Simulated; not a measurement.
Start of a relaxation of (NaI)6/(KCl)6 rock salt (001) superlattice on KCl:

```
CELL_PARAMETERS angstrom
      4.51134     0.00000     0.00000
      0.00000     4.51134     0.00000
      0.00000     0.00000    39.04500
ATOMIC_POSITIONS crystal
  Na 0.00000 0.00000 0.00000
  I  0.50000 0.50000 0.00000
  Na 0.50000 0.50000 0.08497
  I  0.00000 0.00000 0.08497
  Na 0.00000 0.00000 0.16993
  I  0.50000 0.50000 0.16993
  Na 0.50000 0.50000 0.25490
  I  0.00000 0.00000 0.25490
  Na 0.00000 0.00000 0.33986
  I  0.50000 0.50000 0.33986
  Na 0.50000 0.50000 0.42483
  I  0.00000 0.00000 0.42483
  K  0.00000 0.00000 0.50816
  Cl 0.50000 0.50000 0.50816
  K  0.50000 0.50000 0.58986
  Cl 0.00000 0.00000 0.58986
  K  0.00000 0.00000 0.67156
  Cl 0.50000 0.50000 0.67156
  K  0.50000 0.50000 0.75327
  Cl 0.00000 0.00000 0.75327
  K  0.00000 0.00000 0.83497
  Cl 0.50000 0.50000 0.83497
  K  0.50000 0.50000 0.91667
  Cl 0.00000 0.00000 0.91667
```

These are PBE (plane waves to 420 eV, PAW) values and carry that method's errors. No spin–orbit coupling. Its k-point mesh 5×5×1, Fermi–Dirac width 0.01 eV.

Held fixed: cell quantities a, b, angles; free forces relaxed under 0.02 eV/Å.

Question: What does it relax into, and how much energy is released?

Answer: The energy falls by 0.094 eV, and the end has space group P4/nmm, which the start had and the run cannot lower.

```
CELL_PARAMETERS angstrom
      4.51134     0.00000     0.00000
      0.00000     4.51134     0.00000
      0.00000     0.00000    39.08414
ATOMIC_POSITIONS crystal
  Na 0.00000 0.00000 0.99664
  I  0.50000 0.50000 0.00263
  Na 0.50000 0.50000 0.08684
  I  0.00000 0.00000 0.08484
  Na 0.00000 0.00000 0.16948
  I  0.50000 0.50000 0.17046
  Na 0.50000 0.50000 0.25535
  I  0.00000 0.00000 0.25437
  Na 0.00000 0.00000 0.33800
  I  0.50000 0.50000 0.33999
  Na 0.50000 0.50000 0.42819
  I  0.00000 0.00000 0.42221
  K  0.00000 0.00000 0.50966
  Cl 0.50000 0.50000 0.50657
  K  0.50000 0.50000 0.58945
  Cl 0.00000 0.00000 0.59035
  K  0.00000 0.00000 0.67174
  Cl 0.50000 0.50000 0.67141
  K  0.50000 0.50000 0.75309
  Cl 0.00000 0.00000 0.75342
  K  0.00000 0.00000 0.83538
  Cl 0.50000 0.50000 0.83448
  K  0.50000 0.50000 0.91517
  Cl 0.00000 0.00000 0.91826
```
